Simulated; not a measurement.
Functionals compared on the (111)B surface of zinc-blende InP, P-terminated, 2x2 with 1 H on 4 top atoms (bottom of the slab: 3 H on 4 bottom sites), in the program (plane waves, PAW). The structure was relaxed with PBE; the other rows are single points on it. Cutoff 420 eV (500 eV for r2SCAN).

Slab: 36 atoms, 14.4 Å thick at the start with caps and adatoms; k 3x3x1, smearing 0.025 eV, dipole-corrected; 8 atoms held, the rest relaxed; symmetry of the start imposed; no spin (in PBE a spin-polarised start ends 0.08 eV a cell lower), no spin-orbit, no U. The slab shows no gap on its mesh. In PBE it lies 0.02 eV a 1x1 cell over the lowest computed structure of the same composition (2x2 with 1 H on 4 top atoms, spin-polarised start). These notes are the PBE run's.

| functional | work function of the top face (eV) | rough cost of the single point |
|---|---|---|
| PBE | 5.60 | – |
| r2SCAN | 5.82 | around 3 core-minutes (rough) |

The program is a quantum-chemistry and plane-wave code.
